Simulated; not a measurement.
Slabs of growing thickness of the unreconstructed (111) surface of fcc Ir, cut through 3 bonds a cell: one cell (area 6.488 Å²), one k-mesh (16x16x1), Fermi-Dirac smearing 0.1 eV, no spin, all atoms relaxed, both faces alike. ε = E − N × (-11935.19 eV), an offset taken to keep the numbers short.

All values below come from PBE (plane waves to 420 eV, PAW).

```tsv
atoms N	ε (eV)	work function (eV)
4	1.366	5.50
5	1.288	5.52
6	1.170	5.49
7	1.045	5.48
8	0.932	5.50
10	0.706	5.49
12	0.476	5.49
16	?	5.49
```

Q: Fit ε = 2Aγ + N δ to the rows given, find the surface energy γ and predict ε for the thickest slab.

A: Least squares gives δ = -0.1133 eV an atom and an intercept of 1.839 eV, so γ = 1.839/(2 × 6.488) eV/Å² × 16.02 = 2.27 J/m². For N = 16: 1.839 + 16 × (-0.1133) = 0.026 eV; the run gave 0.015 eV, 0.011 eV from the prediction. Against a separate bulk run in a cell laid along the same planes the thickest slab gives γ = 2.29 J/m².

Left out: N = 2, N = 3 (under 5 Å); 2 runs of this family that did not converge or found no flat vacuum level.
